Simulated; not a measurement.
Native point defects in zinc-blende BN, B-rich limit (Δμ(B) = 0.00 eV, Δμ(N) = -2.35 eV), Fermi level 4.00 eV above the valence-band maximum.

Method: PBE, PAW (plane waves to 420 eV). Details: 64-site cell; 2×2×2 shifted k-points; host gap 4.46 eV; charged states image-corrected; corrections pass 1 eV, so highly charged states may be off by several tenths; flagged in the runs: for some of the defects a doubtful potential alignment, a strain field that reaches the edge of the cell.

```csv
defect,charge,E_f at the VBM (eV)
N interstitial started as a split pair with N,+1,10.34
N interstitial started as a split pair with N,0,11.38
N interstitial started as a split pair with N,−1,14.00
N vacancy (broken-bond start),+1,1.46
N vacancy (broken-bond start),0,5.21
B interstitial,+3,5.24
B interstitial,+2,7.25
B interstitial,+1,7.93
B interstitial,0,11.48
```

### Question
Which of these defects is cheapest at this Fermi level, each in its lowest charge state (E_f = E_f(VBM) + q E_F)?

### Answer
N vacancy (broken-bond start): q = 0, 5.21 + (0)(4.0) = 5.21 eV; N interstitial started as a split pair with N: q = −1, 14.00 + (−1)(4.0) = 10.00 eV; B interstitial: q = 0, 11.48 + (0)(4.0) = 11.48 eV. Not listed: B on the N site, B vacancy. The broken-bond start relaxed back to the ordinary N vacancy. The cheapest of those listed is N vacancy (broken-bond start).
